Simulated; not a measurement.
A 32-atom cell of Ga(P,As) started in the zinc blende structure, site fractions P 0.500, As 0.500, short-range order -0.33 among the nearest mixed sites of the first mixed sublattice (0 is random, a negative value favours unlike neighbours), space group P-4m2 at the end, an ordered arrangement that its symmetry holds. The mixed sublattice has 16 sites.

The mixing enthalpy is taken against the end members in the zinc blende type, relaxed in the same cell and mesh.

Levels used, each named beside its values: PBE (plane waves to 420 eV, PAW); PBE with spin-orbit coupling (plane waves to 420 eV, PAW). Geometries and values that name no level are of the first. Values not marked SOC have no spin–orbit coupling; PBE gaps are too small against experiment. Its k-point mesh 3×3×3, Fermi–Dirac width 0.01 eV.

```json
[
 {"cell": "GaP", "energy at zero smearing (eV)": "-72632.950"},
 {"cell": "GaAs", "energy at zero smearing (eV)": "-138237.745"},
 {"cell": "Ga2AsP", "energy at zero smearing (eV)": "-105435.057"}
]
```

Work out the mixing enthalpy per mixed site and the interaction parameter Ω of a regular solution.

With x = 8/16 of the second end member, ΔH = [-105435.057 − 8/16 × (-72632.950) − 8/16 × (-138237.745)] / 16 = 18.2 meV against the separate end members. Ω = ΔH / x(1 − x) = 73 meV. This is an effective value for this one ordered arrangement; a regular solution assumes random mixing, and the random alloy's Ω can differ.
